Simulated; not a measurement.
```
CELL_PARAMETERS angstrom
      3.55960     0.00000     0.00000
     -1.77980     3.08270     0.00000
      0.00000     0.00000    11.66734
ATOMIC_POSITIONS crystal
  Pb 0.00000 0.00000 0.00000
  Pb 0.66667 0.33333 0.25000
  Pb 0.33333 0.66667 0.50000
  Pb 0.66667 0.33333 0.75000
```

All values below come from PBE (plane waves to 420 eV, PAW). Scalar-relativistic, without spin–orbit coupling; with elements this heavy it can move edges by tenths of an eV. Its k-point mesh 27×27×12, Fermi–Dirac width 0.1 eV.

Task: Which polytype is this, and how does it compare with the cubic form?

Result: Pb 4H (hchc), stacking ACBC, hexagonality 50 %, space group P6_3/mmc (a stacking that need not occur in nature); +9 meV/atom against 3C, layer spacing over a = 0.8194 (ideal 0.8165).
